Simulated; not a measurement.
## Worked sum: energy of Fe4HO12Sr4 over its parted end members

We look at the energy of Fe4HO12Sr4 over its parted end members. Reaction: SrFeHO3 (Pm) + 3 SrFeO3 (cubic perovskite) → Sr4Fe4HO12 (Cm). The sign is products less reactants. The value is per atom of the right-hand side.

Sr4Fe4HO12 (Cm), 21 atoms in the cell; this is a hypothetical cell, made by putting hydrogen into cubic SrFeO3; metallic (partly filled levels) with r2SCAN; spin state with r2SCAN: parallel moments, net moment 16.4 μB a cell. Conventional cell: a = 10.904 Å, b = 7.760 Å, c = 7.667 Å, α = γ = 90.00°, β = 134.20°.

SrFeHO3 (Pm), 12 atoms in the cell; this is a hypothetical cell, made by putting hydrogen into cubic SrFeO3, whose atoms moved by up to 2.2 Å as it relaxed, so that it is far from the cubic perovskite; metallic (partly filled levels) with r2SCAN; spin state with r2SCAN: moments up on 1 and down on 1 atoms, net moment 0.2 μB a cell. Conventional cell: a = 3.865 Å, b = 3.809 Å, c = 9.429 Å, α = γ = 90.00°, β = 101.24°.

SrFeO3 (cubic perovskite, Pm-3m), 5 atoms in the cell; spin state with r2SCAN: net moment 3.9 μB a cell. Conventional cell: a = b = c = 3.8272 Å, α = β = γ = 90.00°.

Method: PAW, neutral cells at 0 K with nuclei at rest, on structures from r2SCAN. The program runs with its default PAW set. Other levels take these structures. The lattices are those relaxed with r2SCAN, so at other levels the solids can be strained, which adds to the spread. Larger cells are relaxed on a coarser mesh till forces fall under 0.03 eV/Å, which some starts already meet. A dispersion term (D3(BJ), or D4 for r2SCAN) was computed beside these levels and is taken off wherever the name lacks it. The PAW files were made for PBE and serve at the other functionals too. Space groups of crystals are read within 0.01 Å. No Hubbard U is applied. Spin states are those reached from the starting moments, not proven ground states. Where moments are parallel, another order may lie lower. Here the mixed cell has parallel moments and SrFeHO3 opposed ones, so the sum holds a change of magnetic order and the strong rearrangement of SrFeHO3 besides the mixing itself.

Total energies of the cells in eV, at zero smearing width. They compare only within one column; the weights balance every element.

```tsv
cell	atoms	weight	r2SCAN	r2SCAN+D4
Sr4Fe4HO12 (Cm)	21	+2	-39017.64602	-39019.13944
SrFeHO3 (Pm)	12	−1	-19533.88089	-19534.57531
SrFeO3 (cubic perovskite)	5	−6	-9750.36495	-9750.74171
```

r2SCAN: 2 × (-39017.64602) − (-19533.88089) − 6 × (-9750.36495) = 0.779 eV; dividing by 42 atoms gives 19 meV/atom.

r2SCAN+D4: 2 × (-39019.13944) − (-19534.57531) − 6 × (-9750.74171) = 0.747 eV; dividing by 42 atoms gives 18 meV/atom.
